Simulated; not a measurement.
Here is the system:

```xyz
10
Lattice="3.8050 0.0000 0.0000 0.0000 7.5966 0.0000 0.0000 0.0000 5.0219" Properties=species:S:1:pos:R:3 pbc="T T T"
V      0.0000     0.0000     2.8428
V      0.0000     3.7983     2.8428
Pb     1.9025     1.8992     4.9487
Pb     1.9025     5.6975     4.9487
O      0.0000     0.0000     1.1950
O      0.0000     3.7983     1.1950
O      0.0000     1.8992     3.4615
O      0.0000     5.6975     3.4615
O      1.9025     0.0000     3.4793
O      1.9025     3.7983     3.4793
```

Spin-polarised, with starting moments of sign V+ V− Pb0 Pb0 O0 O0 O0 O0 O0 O0.

Level of theory: PBE/PAW, scalar-relativistic without spin-orbit coupling. Γ-centred 12×6×9 mesh, Fermi–Dirac width 0.05 eV.

**Question.** Predict the space group, band gap and gap character.

**Answer.** The space group (of the atoms, moments ignored) comes out as Pmm2 (No. 25) and the band gap is 0.36 eV. The gap character (in this cell's own zone, which can be folded) is direct at U.

Other magnetic orders, which the real material may have, were not ruled out. With Pb present, leaving out spin-orbit coupling can change the band edges. No phonon test of stability was made. Where the two band edges lie in opposite spin channels, the gap is a spin-flip gap. The cell was made from VPbO₃ (space group P4mm, No. 99; ferromagnetic) by this change: ↑↓ start, q = (0, 1/2, 0), 10 atoms.
